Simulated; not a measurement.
## LiF with two functionals, biaxial strain +1.23 %, plane normal [001], relaxed out of plane

The reference is LiF in the rock salt structure (space group Fm-3m, No. 225; a = 4.0679 Å). Axes: x, y, z lie along the cube axes.

(Cell as relaxed with PBE.)

Levels (PAW): PBE (420 eV, spin-orbit coupling left out); r2SCAN (500 eV, no SOC).

Each level relaxes its own structure.

| base | PBE | r2SCAN |
|---|---|---|
| volume per atom | 8.41 Å³ | 7.94 Å³ |
| lattice parameter a | 4.068 Å | 3.990 Å |
| band gap | 8.83 eV | 10.33 eV |

It is then changed as follows: biaxial strain +1.23 %, plane normal [001], relaxed out of plane (Cartesian); in-plane vectors clamped, the third vector and the atoms free.

```tsv
quantity	PBE	r2SCAN
gap character	direct at Γ	[?]
electron mass	0.86 mₑ (at Γ)	[?]
valence-band top at Γ (three highest levels, from the VBM)	0.00, 0.00, -0.05 eV	[?]
```

Q: Given the PBE results, estimate those of r2SCAN.

A: 
- gap character, r2SCAN: direct at Γ
- electron mass, r2SCAN: 0.87 mₑ (at Γ)
- valence-band top at Γ (three highest levels, from the VBM), r2SCAN: 0.00, 0.00, -0.05 eV

The two agree on the gap character and valence-band top at Γ. Neither level is exact; r2SCAN is the comparison here, not a measurement.

Effective masses come from finite differences of ±0.01 Å⁻¹. No phonon test of stability was made. k-point labels follow each cell's own Brillouin zone.
